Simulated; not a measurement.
A periodic model of liquid or glassy (it is in mid-quench) Al12As12Te36: The frame is taken from the quench, at a set temperature of 942 K (mean kinetic temperature of the ramp that ends there 1006 K), run with the CHGNet potential and a short-range wall. The volume is set by the preparation, not predicted. It is a model cell: composition and starting density were chosen by hand, and all elements were melted together. Levels lie close to the Fermi energy in this frame, and no moments were tried. The stretch lasted under a few ps.

```yaml
crystal:
  lattice:
    - [12.28446, 0.00000, 0.00000]
    - [0.00000, 12.28446, 0.00000]
    - [0.00000, 0.00000, 12.28446]
  atoms:
    - { symbol: Al, position: [0.56523, 0.33367, 0.41818] }
    - { symbol: Al, position: [0.96419, 0.97221, 0.63309] }
    - { symbol: Al, position: [0.14567, 0.39538, 0.83359] }
    - { symbol: Al, position: [0.89255, 0.81850, 0.24889] }
    - { symbol: Al, position: [0.67634, 0.74093, 0.56868] }
    - { symbol: Al, position: [0.67879, 0.24833, 0.70431] }
    - { symbol: Al, position: [0.00670, 0.53898, 0.06073] }
    - { symbol: Al, position: [0.18576, 0.03420, 0.09133] }
    - { symbol: Al, position: [0.67177, 0.18440, 0.05148] }
    - { symbol: Al, position: [0.53888, 0.55251, 0.27849] }
    - { symbol: Al, position: [0.16837, 0.61656, 0.58818] }
    - { symbol: Al, position: [0.50763, 0.90901, 0.28161] }
    - { symbol: As, position: [0.77364, 0.14832, 0.86370] }
    - { symbol: As, position: [0.59568, 0.90588, 0.47039] }
    - { symbol: As, position: [0.23634, 0.23678, 0.18003] }
    - { symbol: As, position: [0.05175, 0.20042, 0.34881] }
    - { symbol: As, position: [0.18101, 0.03807, 0.32886] }
    - { symbol: As, position: [0.23252, 0.97081, 0.81236] }
    - { symbol: As, position: [0.18545, 0.15269, 0.47805] }
    - { symbol: As, position: [0.25960, 0.32746, 0.37937] }
    - { symbol: As, position: [0.44845, 0.99541, 0.58054] }
    - { symbol: As, position: [0.67398, 0.05685, 0.70378] }
    - { symbol: As, position: [0.08273, 0.39901, 0.34827] }
    - { symbol: As, position: [0.07433, 0.34035, 0.13849] }
    - { symbol: Te, position: [0.81271, 0.59589, 0.96749] }
    - { symbol: Te, position: [0.67325, 0.12738, 0.42745] }
    - { symbol: Te, position: [0.82448, 0.38909, 0.81580] }
    - { symbol: Te, position: [0.16981, 0.17035, 0.86771] }
    - { symbol: Te, position: [0.87385, 0.15526, 0.09230] }
    - { symbol: Te, position: [0.78444, 0.48268, 0.21300] }
    - { symbol: Te, position: [0.40206, 0.31179, 0.57661] }
    - { symbol: Te, position: [0.91951, 0.63299, 0.58099] }
    - { symbol: Te, position: [0.39013, 0.63548, 0.57025] }
    - { symbol: Te, position: [0.00694, 0.65739, 0.38984] }
    - { symbol: Te, position: [0.50117, 0.19738, 0.90338] }
    - { symbol: Te, position: [0.69419, 0.73231, 0.35919] }
    - { symbol: Te, position: [0.50123, 0.69922, 0.13339] }
    - { symbol: Te, position: [0.59626, 0.62555, 0.89582] }
    - { symbol: Te, position: [0.78153, 0.37544, 0.47442] }
    - { symbol: Te, position: [0.40592, 0.01520, 0.12115] }
    - { symbol: Te, position: [0.56372, 0.38105, 0.17313] }
    - { symbol: Te, position: [0.26685, 0.82184, 0.25742] }
    - { symbol: Te, position: [0.70173, 0.03452, 0.19734] }
    - { symbol: Te, position: [0.09882, 0.37732, 0.63172] }
    - { symbol: Te, position: [0.13931, 0.84194, 0.58498] }
    - { symbol: Te, position: [0.67119, 0.49037, 0.66642] }
    - { symbol: Te, position: [0.87530, 0.17211, 0.62631] }
    - { symbol: Te, position: [0.93734, 0.93137, 0.42729] }
    - { symbol: Te, position: [0.24989, 0.78704, 0.94164] }
    - { symbol: Te, position: [0.34409, 0.47674, 0.73556] }
    - { symbol: Te, position: [0.06074, 0.85563, 0.09572] }
    - { symbol: Te, position: [0.08394, 0.59337, 0.85743] }
    - { symbol: Te, position: [0.44566, 0.09983, 0.37669] }
    - { symbol: Te, position: [0.32993, 0.54320, 0.36994] }
    - { symbol: Te, position: [0.32636, 0.33949, 0.00485] }
    - { symbol: Te, position: [0.42503, 0.88499, 0.76898] }
    - { symbol: Te, position: [0.96192, 0.94680, 0.84599] }
    - { symbol: Te, position: [0.71356, 0.79351, 0.02277] }
    - { symbol: Te, position: [0.30764, 0.56227, 0.12470] }
    - { symbol: Te, position: [0.77983, 0.84269, 0.71067] }
```

Computed with PBE-D3(BJ), scalar-relativistic without spin-orbit coupling, PAW (unnamed code default set, large-core Te) (plane waves to 420 eV). Sampling: one k-point at (1/4, 1/4, 1/4); Fermi-Dirac width 0.1 eV; no spin polarisation. One k-point is coarse where levels lie close to the Fermi energy, as here: forces can move by some tenths of an eV/Å on a denser mesh.

Question: What static pressure (without the ions' kinetic part) does the frame have on this sampling and cutoff?

Answer: -0.3 kbar

Question: What forces act on the atoms?

Answer: 
```json
[
 {"atom": "Al1", "Fx": "0.37", "Fy": "0.09", "Fz": "0.04"},
 {"atom": "Al2", "Fx": "-0.01", "Fy": "-0.64", "Fz": "0.45"},
 {"atom": "Al3", "Fx": "0.52", "Fy": "-0.48", "Fz": "0.36"},
 {"atom": "Al4", "Fx": "-0.41", "Fy": "-0.28", "Fz": "-0.02"},
 {"atom": "Al5", "Fx": "-0.48", "Fy": "-1.10", "Fz": "-0.42"},
 {"atom": "Al6", "Fx": "-0.76", "Fy": "1.96", "Fz": "-0.25"},
 {"atom": "Al7", "Fx": "0.77", "Fy": "-0.31", "Fz": "0.54"},
 {"atom": "Al8", "Fx": "0.59", "Fy": "0.80", "Fz": "0.12"},
 {"atom": "Al9", "Fx": "-1.26", "Fy": "0.53", "Fz": "-0.98"},
 {"atom": "Al10", "Fx": "0.37", "Fy": "1.08", "Fz": "1.23"},
 {"atom": "Al11", "Fx": "-0.95", "Fy": "-0.19", "Fz": "0.27"},
 {"atom": "Al12", "Fx": "-0.20", "Fy": "-0.82", "Fz": "-0.15"},
 {"atom": "As13", "Fx": "0.18", "Fy": "-0.77", "Fz": "0.57"},
 {"atom": "As14", "Fx": "-0.32", "Fy": "0.04", "Fz": "0.63"},
 {"atom": "As15", "Fx": "0.26", "Fy": "-0.93", "Fz": "-0.32"},
 {"atom": "As16", "Fx": "-2.10", "Fy": "-0.32", "Fz": "-0.25"},
 {"atom": "As17", "Fx": "0.42", "Fy": "-1.19", "Fz": "-1.63"},
 {"atom": "As18", "Fx": "-0.33", "Fy": "-1.67", "Fz": "-0.47"},
 {"atom": "As19", "Fx": "0.56", "Fy": "0.39", "Fz": "2.11"},
 {"atom": "As20", "Fx": "1.06", "Fy": "-0.83", "Fz": "0.10"},
 {"atom": "As21", "Fx": "0.09", "Fy": "0.13", "Fz": "0.44"},
 {"atom": "As22", "Fx": "-0.33", "Fy": "-0.92", "Fz": "-0.34"},
 {"atom": "As23", "Fx": "-1.29", "Fy": "0.55", "Fz": "-0.72"},
 {"atom": "As24", "Fx": "-1.05", "Fy": "0.91", "Fz": "0.26"},
 {"atom": "Te25", "Fx": "0.06", "Fy": "-0.52", "Fz": "-0.27"},
 {"atom": "Te26", "Fx": "0.56", "Fy": "0.48", "Fz": "0.33"},
 {"atom": "Te27", "Fx": "0.25", "Fy": "-0.21", "Fz": "0.29"},
 {"atom": "Te28", "Fx": "-0.40", "Fy": "0.50", "Fz": "0.79"},
 {"atom": "Te29", "Fx": "1.66", "Fy": "0.80", "Fz": "0.22"},
 {"atom": "Te30", "Fx": "0.25", "Fy": "-0.11", "Fz": "0.16"},
 {"atom": "Te31", "Fx": "0.77", "Fy": "-0.41", "Fz": "0.22"},
 {"atom": "Te32", "Fx": "-0.59", "Fy": "-0.50", "Fz": "1.11"},
 {"atom": "Te33", "Fx": "0.51", "Fy": "0.87", "Fz": "0.29"},
 {"atom": "Te34", "Fx": "0.83", "Fy": "-0.07", "Fz": "-1.46"},
 {"atom": "Te35", "Fx": "0.81", "Fy": "-0.09", "Fz": "0.40"},
 {"atom": "Te36", "Fx": "0.16", "Fy": "-1.33", "Fz": "-1.03"},
 {"atom": "Te37", "Fx": "-0.17", "Fy": "0.90", "Fz": "-0.34"},
 {"atom": "Te38", "Fx": "-0.75", "Fy": "-0.42", "Fz": "-0.94"},
 {"atom": "Te39", "Fx": "-0.56", "Fy": "0.51", "Fz": "-0.61"},
 {"atom": "Te40", "Fx": "-0.27", "Fy": "0.20", "Fz": "-0.99"},
 {"atom": "Te41", "Fx": "0.39", "Fy": "-1.78", "Fz": "-0.44"},
 {"atom": "Te42", "Fx": "0.50", "Fy": "-0.15", "Fz": "0.59"},
 {"atom": "Te43", "Fx": "-0.53", "Fy": "-1.31", "Fz": "0.23"},
 {"atom": "Te44", "Fx": "-0.55", "Fy": "0.28", "Fz": "-1.39"},
 {"atom": "Te45", "Fx": "0.33", "Fy": "0.65", "Fz": "0.47"},
 {"atom": "Te46", "Fx": "-0.33", "Fy": "0.56", "Fz": "0.28"},
 {"atom": "Te47", "Fx": "0.57", "Fy": "-0.09", "Fz": "-0.47"},
 {"atom": "Te48", "Fx": "0.04", "Fy": "0.75", "Fz": "-0.93"},
 {"atom": "Te49", "Fx": "0.34", "Fy": "0.55", "Fz": "-0.20"},
 {"atom": "Te50", "Fx": "0.63", "Fy": "-0.27", "Fz": "0.97"},
 {"atom": "Te51", "Fx": "-0.50", "Fy": "-0.18", "Fz": "-0.08"},
 {"atom": "Te52", "Fx": "0.05", "Fy": "0.43", "Fz": "0.24"},
 {"atom": "Te53", "Fx": "-1.08", "Fy": "1.01", "Fz": "-0.23"},
 {"atom": "Te54", "Fx": "0.47", "Fy": "0.85", "Fz": "-0.70"},
 {"atom": "Te55", "Fx": "0.25", "Fy": "0.62", "Fz": "-0.28"},
 {"atom": "Te56", "Fx": "0.34", "Fy": "-0.31", "Fz": "0.27"},
 {"atom": "Te57", "Fx": "0.13", "Fy": "0.44", "Fz": "0.59"},
 {"atom": "Te58", "Fx": "0.24", "Fy": "1.12", "Fz": "0.88"},
 {"atom": "Te59", "Fx": "-0.76", "Fy": "-0.09", "Fz": "-0.26"},
 {"atom": "Te60", "Fx": "0.64", "Fy": "0.28", "Fz": "0.72"}
]
```
(forces in eV/Å)
